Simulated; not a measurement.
**Cs2O2: pressure series**

The parent structure is Cs2O2 (space group Immm, No. 71; a = 4.378 Å, b = 6.587 Å, c = 7.643 Å; a cell from a computed database, its experimental status unchecked; with O–O pairs, as in a peroxide).

Cell and atoms are relaxed at each pressure.

Calculations: plane-wave PAW DFT at the PBE level (unnamed code 420 eV), no spin-orbit coupling, earlier PAW set.

| variant | width of the top valence band | electron mass | band gap | density |
|---|---|---|---|---|
| base | 0.62 eV | 0.59 mₑ along a, 0.77 mₑ along b, 0.50 mₑ along c (off the special points) | 1.67 eV | 4.49 g/cm³ |
| pressure −1 GPa | 0.54 eV | 0.58 mₑ along a, 1.1 mₑ along b, 0.51 mₑ along c (off the special points) | 1.53 eV | 4.18 g/cm³ |
| pressure 0.3 GPa | 0.64 eV | 0.58 mₑ along a, 0.75 mₑ along b, 0.49 mₑ along c (off the special points) | 1.70 eV | 4.55 g/cm³ |
| pressure 0.7 GPa | 0.67 eV | 0.58 mₑ along a, 0.72 mₑ along b, 0.49 mₑ along c (off the special points) | 1.74 eV | 4.64 g/cm³ |
| pressure 1.5 GPa | 0.71 eV | 0.57 mₑ along a, 0.68 mₑ along b, 0.49 mₑ along c (off the special points) | 1.80 eV | 4.79 g/cm³ |
| pressure 3 GPa | 0.79 eV | 0.55 mₑ along a, 0.65 mₑ along b, 0.50 mₑ along c (off the special points) | 1.90 eV | 5.02 g/cm³ |
| pressure 5 GPa | 0.87 eV | 0.51 mₑ along a, 0.53 mₑ along b, 0.52 mₑ along c (off the special points) | 1.99 eV | 5.29 g/cm³ |
| pressure 7.5 GPa | 0.97 eV | 0.37 mₑ along a, 2.2 mₑ along b, 0.77 mₑ along c (at X) | 2.05 eV | 5.58 g/cm³ |
| pressure 10 GPa | 1.06 eV | 0.33 mₑ along a, 2.9 mₑ along b, 0.77 mₑ along c (at X) | 2.02 eV | 5.83 g/cm³ |

Load acts through the strain it causes; cell and atoms are relaxed under it. Effective masses come from finite differences of ±0.01 Å⁻¹. No phonon test of stability was made. No other phases were tried under pressure.
